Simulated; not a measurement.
Consider the energy of the free W(110) sheet (cell A) over W (bcc, Im-3m). Reaction: 2 W (bcc) → cell A. A negative value means that the right-hand side lies lower. The value is per atom of the right-hand side.

Cell A: a sheet of composition W2 laid out as a (110) plane of W (bcc, Im-3m), 2 atoms, oblique cell of 3.18 × 2.76 Å (7.2 Å²), symmetry Cmme, 2.1 Å thick under 16 Å of vacuum, in-plane vectors held at the crystal's; planes from bottom to top: W × 2; all atoms within 0.5 Å of the crystal's sites, so no reconstruction; a model cell; spin state with PBE: run without spin, k-point mesh 18×20×1.
```
CELL_PARAMETERS angstrom
      3.18370     0.00000     0.00000
      1.59185     2.25122     0.00000
      0.00000     0.00000    18.25122
ATOMIC_POSITIONS crystal
  W  0.50000 0.00000 0.44322
  W  0.00000 0.00000 0.55678
```

Reference: W (bcc, Im-3m), 1 atom in the cell, a perfect crystal on lattice vectors that match the other cells'; spin state with PBE: run without spin, k-point mesh 18×20×20 on the run's own vectors.

All numbers come from an electronic-structure code, plane waves with PAW, the program's default PAW set, cutoff 420 eV, 500 eV for r2SCAN. The structures are at rest with PBE, within the held lattices; other levels are single points on them. Neutral cells; Fermi-Dirac smearing of at most 0.10 eV in the solids, energies taken to zero width. The lattices are those relaxed with PBE or held as stated, so at other levels the solids can be strained, which adds to the spread. A dispersion term (D3(BJ), or D4 for r2SCAN) was computed beside these levels and is taken off wherever the name lacks it. Nuclei at rest; no vibrational terms. The runs are scalar-relativistic, without spin-orbit coupling. Cell A has symmetry Cmme and got no random move, so less symmetric positions, which may lie lower, weren't tried.

Q: What value does PBE give?

A: 1390 meV/atom, for 2 W (bcc) → cell A.

Q: How does the value move with the functional?

A: 
```tsv
Functional	value (meV/atom)	less PBE
r2SCAN	1506	116
```

The levels span 116 meV/atom, from PBE (1390) to r2SCAN (1506).
